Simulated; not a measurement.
Cost and result by functional for the adsorption energy of NH3 on the 1x1 (101) surface of anatase TiO2 (cut with top plane O), one in a 2x1 cell, started at the site 'top O #2', in the program (plane waves, PAW). Single points on the PBE structure, on one kind of machine; costs are rough ratios of the slab run's core time (references not counted) to the cheapest single point. r2SCAN's cost holds its higher cutoff (500 against 420 eV). Differences are taken against HSE06 for comparison alone: no measured value is at hand, so the table doesn't rank accuracy. HSE06 ran on a coarser k-mesh, which lowers its cost and may carry part of its shift.

Host crystal: anatase TiO2, with a band gap (PBE, scalar-relativistic without spin-orbit coupling).

Slab: 40 atoms, 9.4 Å thick at the start under the adsorbate (thin: gaps and levels are the slab's own); k 3x4x1, smearing 0.01 eV, dipole-corrected; 14 atoms held, the rest relaxed; no symmetry held; no spin, no spin-orbit, no U, no dispersion correction. At the end it is bonded to Ti. In PBE it is, or lies within 0.03 eV of, the lowest of the starts that converged. These notes are the PBE run's. Adsorption energies are against NH3(g). A negative adsorption energy means that the adsorbate is more stable on the surface than in its reference.

| functional | relative cost | adsorption energy (eV) | less HSE06 (eV) |
|---|---|---|---|
| RPBE | 1 | -0.54 | 0.34 |
| r2SCAN | 2 | -1.01 | -0.13 |
| HSE06 | 30 | -0.88 | 0.00 |
| PBE (the relaxed run's value) | – | -0.79 | 0.09 |

The values span 0.47 eV, while the single points' costs differ by a factor of roughly 30. Differences are of unrounded values.

The program is a code for electronic structure.
